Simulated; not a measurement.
## By hand: surface energy of the Cu(100) slab, the mean of its two faces

We look at the surface energy of the Cu(100) slab, the mean of its two faces. Reaction: 13 Cu (fcc) → cell A.

A: a slab of Cu (fcc, Fm-3m) cut along (100), 13 atoms, square cell of 2.57 Å (6.6 Å²), symmetry P4/mmm, 21.7 Å thick under 16 Å of vacuum, in-plane vectors held at the crystal's; planes from bottom to top: Cu × 13; all atoms within 0.5 Å of the crystal's sites, so no reconstruction; spin state with PBE: run without spin.

The program with PAW potentials; structures come from PBE relaxations, nuclei static, no net charge. The program runs with its PAW set soft_1. A dispersion term (D3(BJ), or D4 for r2SCAN) was computed beside these levels and is taken off wherever the name lacks it.

Total energies of the cells in eV, at zero smearing width. They compare only within one column; the weights balance every element.

| cell | atoms | weight | PBE |
|---|---|---|---|
| A: Cu(100) slab | 13 | +1 | -86126.16608 |
| Cu (fcc) | 1 | −13 | -6625.18377 |

PBE: (-86126.16608) − 13 × (-6625.18377) = 1.2229 eV; dividing by 2 × 6.585 Å² and converting at 16.022 J/m² per eV/Å² gives 1.49 J/m².
